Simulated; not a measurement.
# Sn: response to strain

Take Sn (space group I4_1/amd, No. 141; a = 5.950 Å, c = 3.214 Å; relaxed with 0.1 eV smearing) as the base. Axes: x, y, z lie along a, b, c of the conventional cell.

Strains are applied to the cell and any free atomic positions relax; under biaxial strain the out-of-plane vector relaxes too.

Computed with PBE (PAW; 420 eV plane waves; no spin-orbit coupling), earlier PAW set.

Notes on the quantities. energy relative to the base: free energy F; pressure: mean of the normal stresses, compression positive.

| change | shortest interatomic distance | energy relative to the base | pressure |
|---|---|---|---|
| base | 308.1 pm | 0 meV/atom | 0.0 GPa |
| biaxial strain −4.59 %, plane normal [001], relaxed out of plane | 296.0 pm | +39 meV/atom | ? |
| biaxial strain −4.45 %, plane normal [001], relaxed out of plane | ? | +36 meV/atom | 3.2 GPa |
| biaxial strain −3.35 %, plane normal [001], relaxed out of plane | 299.2 pm | +20 meV/atom | ? |
| biaxial strain +2.00 %, plane normal [001], relaxed out of plane | 313.6 pm | +6.5 meV/atom | -1.1 GPa |
| uniaxial strain ε_xx = +1.31 % | 309.8 pm | +0.9 meV/atom | -0.6 GPa |
| uniaxial strain ε_zz = −0.37 % | 308.1 pm | +0.1 meV/atom | ? |
| tensor shear ε_yz = −2.17 % | 307.4 pm | +3.2 meV/atom | 0.1 GPa |

Question: Complete the table.

Answer: 
- biaxial strain −4.59 %, plane normal [001], relaxed out of plane, pressure: 3.3 GPa
- biaxial strain −4.45 %, plane normal [001], relaxed out of plane, shortest interatomic distance: 296.4 pm
- biaxial strain −3.35 %, plane normal [001], relaxed out of plane, pressure: 2.2 GPa
- uniaxial strain ε_zz = −0.37 %, pressure: 0.2 GPa

A biaxial case was relaxed in a doubled cell and then solved in the primitive one. Stability against distortions was not tested.
